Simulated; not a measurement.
Start from an 18-atom supercell of TaSi$_{2}$ (space group P6_222, No. 180; a = 4.760 Å, c = 6.562 Å) at its relaxed geometry.

Computed with PBEsol (plane waves to 420 eV, PAW, no spin-orbit coupling), earlier PAW set.

One neutral defect a cell, atoms relaxed at fixed cell.

One change was made to it. Results:

| quantity | base | after |
|---|---|---|
| pressure | 0.0 GPa | 6.3 GPa |
| largest displacement of a host atom from its site in the perfect cell | – | 0.12 Å |

**Question.** What was done to the base?
A) Ta vacancy
B) Ta on a Si site (antisite)
C) Si interstitial (started 1.71 Å from the nearest host atom)

**Answer.** B, Ta on a Si site (antisite). For comparison, the pressure in the other runs: Ta vacancy gives -3.2 GPa; Si interstitial (started 1.71 Å from the nearest host atom) gives 14.7 GPa.

The cell is small, so the values are those of an ordered compound at a high defect concentration; dilute-limit values will differ. All final runs are without spin polarisation. An odd electron count without spin: Ta7Si11 and Ta5Si12.

The program is a code for electronic structure.
